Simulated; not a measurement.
# Step by step: reaction energy

This concerns the reaction energy. Reaction: GeO2 (quartz type) + Ge (diamond) → 2 GeO (gas). The sign is products less reactants.

GeO2 (quartz type, P3₂21), 9 atoms in the cell. Conventional cell: a = 5.090 Å, b = 5.090 Å, c = 5.769 Å, α = 90.00°, β = 90.00°, γ = 120.00°.

Method: PAW, neutral cells at 0 K with nuclei at rest, on structures from PBE. The program runs with its default PAW set. A dispersion term (D3(BJ), or D4 for r2SCAN) was computed beside these levels and is taken off wherever the name lacks it.

Total energies of the cells in eV, at zero smearing width. They compare only within one column; the weights balance every element.

```
cell                atoms  weight           PBE
------------------  -----  ------  ------------
GeO2 (quartz type)      9      −1  -16289.03744
Ge (diamond)            2    −3/2   -8589.96473
GeO (gas)               2      +6   -4860.42834
```

PBE: − (-16289.03744) − 3/2 × (-8589.96473) + 6 × (-4860.42834) = 11.414 eV; dividing by 3 gives 3.80 eV.

What follows from the PBE value: Per mole of the reaction as written, 3.805 eV × 96.485 = 367.1 kJ.
